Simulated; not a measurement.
Consider TiC in the rock salt structure (space group Fm-3m, No. 225; a = 4.3285 Å).

The other end (x = 1) is TiOs in the rock salt structure (space group Fm-3m, No. 225; a hypothetical phase, not in the database extracts checked): 16.46 Å³/atom, gap zero; this end may not be an ambient phase.

Computed with r2SCAN, spin-orbit coupling left out, earlier PAW set.

Os replaces a fraction x of C; each row is one arrangement (x, atoms in the cell, starting space group or random), fully relaxed.

One change was made to it. Results:

```tsv
quantity	base	after
mixing energy (to 0.01 eV only: unlike meshes or grids) (against an end that may be hypothetical)	–	-0.35 eV/atom
shortest interatomic distance	2.164 Å	2.110 Å
```

### Question
What was done to the base?
(A) x(Os) = 0.5, 4 atoms, P4/mmm
(B) x(Os) = 0.667, 6 atoms, Immm
(C) x(Os) = 0.75, 8 atoms, I4/mmm
(D) x(Os) = 0.5, 4 atoms, R-3m

### Answer
D, x(Os) = 0.5, 4 atoms, R-3m. For comparison, the shortest interatomic distance in the other runs: x(Os) = 0.667, 6 atoms, Immm gives 2.057 Å; x(Os) = 0.5, 4 atoms, P4/mmm gives 2.384 Å; x(Os) = 0.75, 8 atoms, I4/mmm gives 1.966 Å.

Each cell is one ordered arrangement of few atoms, which overstates ordering effects compared with a random alloy. With Os present, leaving out spin-orbit coupling can change the band edges. Stability against distortions was not tested. The final runs are not spin-polarised. Under x(Os) = 0.5, 4 atoms, R-3m and x(Os) = 0.667, 6 atoms, Immm the cell changed shape so far that it is another structure.
